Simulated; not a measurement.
Structure of amorphous indium oxide (In20O30) (periodic cell):

```xyz
50
Lattice="9.0602 -0.0111 0.2592 -0.0111 8.7469 0.1032 0.2592 0.1032 9.0353" Properties=species:S:1:pos:R:3 pbc="T T T"
In     1.9193     1.8978     1.8209
In     8.4182     8.0936     0.7820
In     6.3685     8.7629     7.2535
In     5.9202     5.6781     8.6365
In     3.7679     1.2570     4.7773
In     6.4765     3.5823     5.6161
In     7.6797     8.0246     4.2830
In     4.1730     6.6931     5.7281
In     1.9468     7.5221     3.3289
In     0.7936     0.8776     5.6717
In     0.3170     6.2166     6.9224
In     8.4011     5.0721     3.2357
In     7.7280     2.0613     2.7073
In     4.9156     8.0406     1.9507
In     8.3567     2.8521     8.5521
In     4.5953     4.6203     2.9815
In     2.6292     3.8693     7.6688
In     4.7604     2.4345     0.4522
In     3.0620     8.5465     8.4110
In     1.6567     4.2521     4.6334
O      2.8102     8.7400     6.3353
O      4.2581     4.3945     8.9002
O      6.8364     4.0610     7.5675
O      2.9204     2.0314     8.8338
O      5.4412     1.7179     5.9553
O      8.3258     1.0259     7.4981
O      8.9466     6.9822     2.6910
O      6.3492     7.3561     5.6722
O      2.8346     8.3642     1.5159
O      7.5622     7.0398     8.3742
O      0.0306     1.3377     0.9188
O      6.7089     2.9261     1.0596
O      1.2074     7.5137     8.4131
O      4.7229     4.7210     5.1007
O      4.1013     7.9733     3.9697
O      2.5967     5.5099     3.2492
O      2.1736     2.6417     5.8340
O      6.7264     3.8713     3.5180
O      5.4066     0.5497     8.9973
O      4.6445     7.1501     7.7390
O      1.8541     0.8944     3.6914
O      5.5248     6.0261     1.7251
O      0.6603     4.3957     8.1900
O      8.0694     1.3242     4.6474
O      0.4349     7.5857     5.1429
O      0.5964     3.4114     2.7448
O      8.6973     4.8493     5.3773
O      6.8593     8.7464     2.4128
O      3.9529     2.5879     2.5757
O      2.3454     5.5356     6.2952
```

These are PBE, scalar-relativistic without spin-orbit coupling (plane waves to 420 eV, PAW) values and carry that method's errors.

It comes from a melt-quench run on a machine-learned potential (CHGNet), relaxed afterwards by DFT. O atoms were pushed apart under 1.9 Å during the dynamics, to hinder bonds among them. The hot cell started wider than the set density and was brought back towards it in steps. It is the lowest in DFT energy of 2 quenches. It is a model cell: composition and starting density were chosen by hand, and all elements were melted together. No dispersion term was used. Its density started from a set value of 6.03 and ended at 6.44 g/cm³. Cooling (nominally 180 K/ps over its main leg) ran many orders faster than in experiment, which tends to leave more defects and strain. One small periodic cell is one sample of the glass; other quenches scatter about these values. Volume and shape were free in the relaxation.

Bonds are counted up to In-In 3.12 Å, In-O 2.74 Å, O-O 1.58 Å. Two cations that share two anions don't count as bonded, nor two that share one unless they lie closer than In-In 3.04 Å.

Task: Give the coordination numbers, mean bond lengths and angles.

Result: 
```json
{
 "Mean coordination of In by anions": "5.40 (1 with 4, 10 with 5, 9 with 6)",
 "Mean coordination of O": "3.60 (12 with 3, 18 with 4)",
 "Mean In-O bond": "2.206 Å (spread 0.113 Å, 108 counted)",
 "Bond angle at In": "mean 104.9°, spread 28.4°",
 "Bond angle at O": "mean 110.5°, spread 15.2°"
}
```

Task: List the pairs of like atoms that count as bonded by the rules above.

Result: There are none by these rules.

Task: What Bader charges do the atoms carry, from a run on the zone centre alone?

Result: Means (range): In +1.81 e (+1.71 to +1.86), O -1.20 e (-1.23 to -1.17).
```json
[
 {"atom": "In1", "charge (e)": "+1.84"},
 {"atom": "In2", "charge (e)": "+1.82"},
 {"atom": "In3", "charge (e)": "+1.82"},
 {"atom": "In4", "charge (e)": "+1.84"},
 {"atom": "In5", "charge (e)": "+1.79"},
 {"atom": "In6", "charge (e)": "+1.82"},
 {"atom": "In7", "charge (e)": "+1.73"},
 {"atom": "In8", "charge (e)": "+1.84"},
 {"atom": "In9", "charge (e)": "+1.82"},
 {"atom": "In10", "charge (e)": "+1.83"},
 {"atom": "In11", "charge (e)": "+1.86"},
 {"atom": "In12", "charge (e)": "+1.71"},
 {"atom": "In13", "charge (e)": "+1.82"},
 {"atom": "In14", "charge (e)": "+1.80"},
 {"atom": "In15", "charge (e)": "+1.79"},
 {"atom": "In16", "charge (e)": "+1.80"},
 {"atom": "In17", "charge (e)": "+1.81"},
 {"atom": "In18", "charge (e)": "+1.78"},
 {"atom": "In19", "charge (e)": "+1.86"},
 {"atom": "In20", "charge (e)": "+1.75"},
 {"atom": "O21", "charge (e)": "-1.21"},
 {"atom": "O22", "charge (e)": "-1.19"},
 {"atom": "O23", "charge (e)": "-1.22"},
 {"atom": "O24", "charge (e)": "-1.21"},
 {"atom": "O25", "charge (e)": "-1.19"},
 {"atom": "O26", "charge (e)": "-1.20"},
 {"atom": "O27", "charge (e)": "-1.18"},
 {"atom": "O28", "charge (e)": "-1.18"},
 {"atom": "O29", "charge (e)": "-1.21"},
 {"atom": "O30", "charge (e)": "-1.20"},
 {"atom": "O31", "charge (e)": "-1.22"},
 {"atom": "O32", "charge (e)": "-1.21"},
 {"atom": "O33", "charge (e)": "-1.20"},
 {"atom": "O34", "charge (e)": "-1.22"},
 {"atom": "O35", "charge (e)": "-1.22"},
 {"atom": "O36", "charge (e)": "-1.19"},
 {"atom": "O37", "charge (e)": "-1.20"},
 {"atom": "O38", "charge (e)": "-1.17"},
 {"atom": "O39", "charge (e)": "-1.21"},
 {"atom": "O40", "charge (e)": "-1.22"},
 {"atom": "O41", "charge (e)": "-1.20"},
 {"atom": "O42", "charge (e)": "-1.21"},
 {"atom": "O43", "charge (e)": "-1.19"},
 {"atom": "O44", "charge (e)": "-1.20"},
 {"atom": "O45", "charge (e)": "-1.20"},
 {"atom": "O46", "charge (e)": "-1.22"},
 {"atom": "O47", "charge (e)": "-1.20"},
 {"atom": "O48", "charge (e)": "-1.21"},
 {"atom": "O49", "charge (e)": "-1.23"},
 {"atom": "O50", "charge (e)": "-1.21"}
]
```
